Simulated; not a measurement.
Functionals compared on H2O on the (000-1) surface of 4H silicon carbide (H on every top atom; a constructed slab, bottom: 1 H on 1 bottom sites), one in a cell of 33 Å², started at the site 'bridge H-H (span 3.1 Å)', in the program (plane waves, PAW). The structure was relaxed with PBE; the other rows are single points on it, each with its references at the same level. Cutoff 420 eV (500 eV for r2SCAN). HSE06 used the coarser mesh 3x3x1.

Model: 43-atom slab, 10.8 Å thick at the start with caps and adatoms under the adsorbate (thin: gaps and levels are the slab's own), 4x4x1 mesh, Fermi-Dirac 0.01 eV, dipole correction, 20 atoms held, the rest relaxed; no symmetry held; no spin, no spin-orbit, no U, no dispersion correction. At the end no host atom lies within bonding distance. In PBE it is, or lies within 0.03 eV of, the lowest of the starts that converged. These notes are the PBE run's. Adsorption energies are against H2O(g). A negative adsorption energy means that the adsorbate is more stable on the surface than in its reference.

| functional | adsorption energy (eV) | rough cost of the single point |
|---|---|---|
| PBE | -0.06 | – |
| RPBE | -0.02 | roughly 2.0 core-minutes |
| r2SCAN | -0.08 | around 3 core-minutes (rough) |
| HSE06 | … | roughly 40 core-minutes |

Problem. Some entries are withheld; supply them.

Solution. 
- HSE06, adsorption energy (eV): -0.05

The program is a quantum-chemistry and plane-wave code.
